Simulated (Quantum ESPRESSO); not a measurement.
```
YbH2
1.0
   -2.70043     0.00000     2.70043
    0.00000     2.70043     2.70043
   -2.70043     2.70043     0.00000
Yb H
1 2
Cartesian
  0.00000   0.00000   0.00000
 -4.05064   4.05064   4.05064
 -1.35021   1.35021   1.35021
```

Method of the run: LDA (PZ), SSSP 1.1.2 efficiency (PBE) pseudopotentials (plane waves; Quantum ESPRESSO).

The set-up and first iterations of a Quantum ESPRESSO log for YbH₂ (Fm-3m, 3 atoms in the cell):

```
     G-vector sticks info
     --------------------
     sticks:   dense  smooth     PW     G-vecs:    dense   smooth      PW
     Sum        1573     793    199                41391    14649    1837

     bravais-lattice index     =            2
     lattice parameter (alat)  =      10.2061  a.u.
     unit-cell volume          =     265.7804 (a.u.)^3
     number of atoms/cell      =            3
     number of atomic types    =            2
     number of electrons       =        26.00
     number of Kohn-Sham states=           17
     kinetic-energy cutoff     =      55.0000  Ry
     charge density cutoff     =     440.0000  Ry
     scf convergence threshold =      1.0E-10
     mixing beta               =       0.7000
     number of iterations used =            8  plain     mixing
     Exchange-correlation= PZ
                           (   1   1   0   0   0   0   0)

     crystal axes: (cart. coord. in units of alat)
   [... lines left out ...]

     ./Yb.GGA-PBE-paw-v1.0.UPF
     Pseudo is Projector augmented-wave + core cor, Zval = 24.0
     Shape of augmentation charge: BESSEL
     Using radial grid of 1117 points,  8 beta functions with:
     Q(r) pseudized with 0 coefficients

     ./H.pbe-rrkjus_psl.1.0.0.UPF
     Pseudo is Ultrasoft, Zval =  1.0
     Using radial grid of  929 points,  2 beta functions with:
     Q(r) pseudized with 0 coefficients

     atomic species   valence    mass     pseudopotential
     Yb               24.00   173.05400     Yb( 1.00)
     H                 1.00     1.00800     H ( 1.00)

     48 Sym. Ops., with inversion, found

   Cartesian axes

     site n.     atom                  positions (alat units)
         1        Yb     tau(   1) = (   0.0000000   0.0000000   0.0000000  )
         2        H      tau(   2) = (  -0.7500000   0.7500000   0.7500000  )
         3        H      tau(   3) = (  -0.2500000   0.2500000   0.2500000  )

     number of k points=     1  Fermi-Dirac smearing, width (Ry)=  0.0037
                       cart. coord. in units 2pi/alat
        k(    1) = (   0.0000000   0.0000000   0.0000000), wk =   2.0000000

     Dense  grid:    41391 G-vectors     FFT dimensions: (  50,  50,  50)

     Smooth grid:    14649 G-vectors     FFT dimensions: (  36,  36,  36)

     Initial potential from superposition of free atoms

     starting charge      25.9960, renormalised to      26.0000
     Self-consistent Calculation

     iteration #  1     ecut=    55.00 Ry     beta= 0.70

     total energy              =    -995.96234912 Ry
     estimated scf accuracy    <       0.42416913 Ry

     iteration #  2     ecut=    55.00 Ry     beta= 0.70

     total energy              =    -992.52812182 Ry
     estimated scf accuracy    <      36.67578369 Ry

     iteration #  3     ecut=    55.00 Ry     beta= 0.70

     total energy              =    -996.34936195 Ry
     estimated scf accuracy    <       0.16536353 Ry
```

**Question.** Will this run converge, and how will it end?

**Answer.** The run ended unconverged after 100 iterations. It gives no final result for the task that was set. The log goes on:

```
   [... 95 blocks of this kind left out ...]

     iteration # 99     ecut=    55.00 Ry     beta= 0.70

     total energy              =    -996.28552808 Ry
     estimated scf accuracy    <       0.00000004 Ry

     iteration #100     ecut=    55.00 Ry     beta= 0.70

     total energy              =    -996.28552809 Ry
     estimated scf accuracy    <          2.5E-10 Ry
     End of self-consistent calculation

     convergence NOT achieved after 100 iterations: stopping

   JOB DONE.
```

The starting cell comes from a database of computed structures (which also holds hypothetical and non-ambient phases and stackings), without a prior relaxation at this level.

The run was DFT, LDA (PZ), plane waves, SSSP 1.1.2 efficiency (PBE) pseudopotentials. Main settings of its input:

| setting | value |
|---|---|
| ecutwfc | 55 Ry |
| ecutrho | 440 Ry |
| occupations | smearing |
| smearing | fermi-dirac |
| degauss | 0.0036749 Ry |
| input_dft | pz |
| potentials | {Yb: Yb.GGA-PBE-paw-v1.0.UPF, H: H.pbe-rrkjus_psl.1.0.0.UPF} |
| K_POINTS | automatic 1 1 1 0 0 0 |
| conv_thr | 1e-10 Ry |
| mixing_beta | 0.7 |
